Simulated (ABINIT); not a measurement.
## Input and output of a self-consistent single point for NaBr (Fm-3m, 2 atoms in the cell) (ABINIT)

Level of theory: PBE, norm-conserving pseudopotentials (PseudoDojo nc-sr-05 PBE standard) (plane waves; ABINIT).

Input as run:

```
# NaBr, PseudoDojo nc-sr-05 PBE standard
pp_dirpath "./"
pseudos "Na.upf, Br.upf"
acell 3*1.0
rprim
         0.0000000000    5.6126283196    5.6126283196
         5.6126283196    0.0000000000    5.6126283196
         5.6126283196    5.6126283196    0.0000000000
natom 2
ntypat 2
znucl 11 35
typat 1 2
xred
         0.0000000000    0.0000000000    0.0000000000
         0.5000000000    0.5000000000    0.5000000000
ecut 44
ixc 11
occopt 3
tsmear 0.00073499
nband 13
kptopt 1
ngkpt 5 5 5
nshiftk 1
shiftk 0 0 0
nstep 50
tolvrs 1.0e-12
prtwf 0
prtden 0
enunit 2
```

The program printed (abridged):

```
 Symmetries : space group Fm -3 m (#225); Bravais cF (face-center cubic)

 -outvars: echo values of preprocessed input variables --------
            acell      1.0000000000E+00  1.0000000000E+00  1.0000000000E+00 Bohr
             ecut      4.40000000E+01 Hartree
           enunit           2
              ixc          11
         kptrlatt        5    0    0      0    5    0      0    0    5
          kptrlen      3.96872755E+01
            natom           2
            nband          13
            ngfft          48      48      48
             nkpt          10
            nstep          50
             nsym          48
           ntypat           2
           occopt           3
            rprim      0.0000000000E+00  5.6126283196E+00  5.6126283196E+00
                       5.6126283196E+00  0.0000000000E+00  5.6126283196E+00
                       5.6126283196E+00  5.6126283196E+00  0.0000000000E+00
          spgroup         225
           tolvrs      1.00000000E-12
           tsmear      7.34990000E-04 Hartree
            typat      1  2
             xred      0.0000000000E+00  0.0000000000E+00  0.0000000000E+00
                       5.0000000000E-01  5.0000000000E-01  5.0000000000E-01
            znucl       11.00000   35.00000

== DATASET  1 ==================================================================

 Exchange-correlation functional for the present dataset will be:
  GGA: Perdew-Burke-Ernzerhof functional - ixc=11
 Citation for XC functional:
  J.P.Perdew, K.Burke, M.Ernzerhof, PRL 77, 3865 (1996)

 Real(R)+Recip(G) space primitive vectors, cartesian coordinates (Bohr,Bohr^-1):
 R(1)=  0.0000000  5.6126283  5.6126283  G(1)= -0.0890848  0.0890848  0.0890848
 R(2)=  5.6126283  0.0000000  5.6126283  G(2)=  0.0890848 -0.0890848  0.0890848
 R(3)=  5.6126283  5.6126283  0.0000000  G(3)=  0.0890848  0.0890848 -0.0890848
 Unit cell volume ucvol=  3.5361351E+02 bohr^3
 Angles (23,13,12)=  6.00000000E+01  6.00000000E+01  6.00000000E+01 degrees

 getcut: wavevector=  0.0000  0.0000  0.0000  ngfft=  48  48  48
         ecut(hartree)=     44.000   => boxcut(ratio)=   2.02520

12 -101130 1 -1 1992                          pspcod,pspxc,lmax,lloc,mmax
     nproj     2     2     0

12 -101130 2 -1 1098                          pspcod,pspxc,lmax,lloc,mmax
     nproj     2     2     2

   3.36144433E+02                                ecore*ucvol(ha*bohr**3)

_setup2: Arith. and geom. avg. npw (full set) are    4936.280    4936.260

--- !BeginCycle
solver: {iscf: 7, nstep: 50, nline: 4, wfoptalg: 0, }
tolerances: {tolvrs: 1.00E-12, }
...

     iter   Etot(hartree)      deltaE(h)  residm     vres2
 ETOT  1  -61.514558961568    -6.151E+01 1.487E-01 8.062E+01
 ETOT  2  -61.562629632502    -4.807E-02 1.466E-03 6.970E+00
 ETOT  3  -61.563388671138    -7.590E-04 4.755E-04 3.884E-01
 ETOT  4  -61.563418198805    -2.953E-05 6.211E-05 1.263E-01
 ETOT  5  -61.563426387693    -8.189E-06 8.766E-06 3.759E-03
 ETOT  6  -61.563426610086    -2.224E-07 6.035E-06 5.206E-05
 ETOT  7  -61.563426611156    -1.070E-09 9.161E-07 6.738E-07
 ETOT  8  -61.563426611198    -4.252E-11 6.315E-07 2.784E-08
 ETOT  9  -61.563426611201    -2.267E-12 1.031E-07 8.253E-11
 ETOT 10  -61.563426611194     6.828E-12 7.017E-08 2.544E-13

 At SCF step   10       vres2   =  2.54E-13 < tolvrs=  1.00E-12 =>converged.

 Cartesian components of stress tensor (hartree/bohr^3)
  sigma(1 1)= -3.59385527E-05  sigma(3 2)=  0.00000000E+00
  sigma(2 2)= -3.59385527E-05  sigma(3 1)=  0.00000000E+00
  sigma(3 3)= -3.59385527E-05  sigma(2 1)=  0.00000000E+00

 ----iterations are completed or convergence reached----

 reduced coordinates (array xred) for    2 atoms
       0.000000000000      0.000000000000      0.000000000000
       0.500000000000      0.500000000000      0.500000000000
 cartesian forces (eV/Angstrom) at end:
    1     -0.00000000000000    -0.00000000000000    -0.00000000000000
    2     -0.00000000000000    -0.00000000000000    -0.00000000000000
 frms,max,avg= 0.0000000E+00 0.0000000E+00   0.000E+00  0.000E+00  0.000E+00 e/A
 length scales=  1.000000000000  1.000000000000  1.000000000000 bohr
              =  0.529177208590  0.529177208590  0.529177208590 angstroms
 Fermi (or HOMO) energy (hartree) =   0.06314   Average Vxc (hartree)=  -0.29755
 Eigenvalues (hartree) for nkpt=  10  k points:
 kpt#   1, nband= 13, wtk=  0.00800, kpt=  0.0000  0.0000  0.0000 (reduced coord)
  -1.82726   -0.79553   -0.79553   -0.79553   -0.47482   -0.00306   -0.00306   -0.00306
   0.15146    0.35972    0.35972    0.35972    0.43980
      occupation numbers for kpt#   1
   2.00000    2.00000    2.00000    2.00000    2.00000    2.00000    2.00000    2.00000
   0.00000    0.00000    0.00000    0.00000    0.00000
 prteigrs : prtvol=0 or 1, do not print more k-points.

 Fermi (or HOMO) energy (eV) =   1.71821   Average Vxc (eV)=  -8.09683
 Eigenvalues (   eV  ) for nkpt=  10  k points:
 kpt#   1, nband= 13, wtk=  0.00800, kpt=  0.0000  0.0000  0.0000 (reduced coord)
 -49.72218  -21.64747  -21.64747  -21.64747  -12.92060   -0.08335   -0.08335   -0.08335
   4.12139    9.78850    9.78850    9.78850   11.96768
 prteigrs : prtvol=0 or 1, do not print more k-points.

--- !EnergyTerms
comment             : Components of total free energy in Hartree
kinetic             :  3.22743782655245E+01
hartree             :  2.08108328402015E+01
xc                  : -1.21105377062645E+01
Ewald energy        : -3.26646613389961E+01
psp_core            :  9.50598398622507E-01
local_psp           : -5.81672922428851E+01
non_local_psp       : -1.26567448273968E+01
internal            : -6.15634266111939E+01
'-kT*entropy'       :  5.01759553343239E-16
total_energy        : -6.15634266111939E+01
total_energy_eV     : -1.67522603325414E+03
band_energy         : -9.57572208326445E+00
...

-Cartesian components of stress tensor (GPa)         [Pressure=  1.0573E+00 GPa]
- sigma(1 1)= -1.05734855E+00  sigma(3 2)=  0.00000000E+00
- sigma(2 2)= -1.05734855E+00  sigma(3 1)=  0.00000000E+00
- sigma(3 3)= -1.05734855E+00  sigma(2 1)=  0.00000000E+00

 Calculation completed.
```

The run converged in 10 iterations.

The starting cell has typed, rounded lattice constants, without a prior relaxation at this level. Its lattice was rescaled by up to half a per cent.
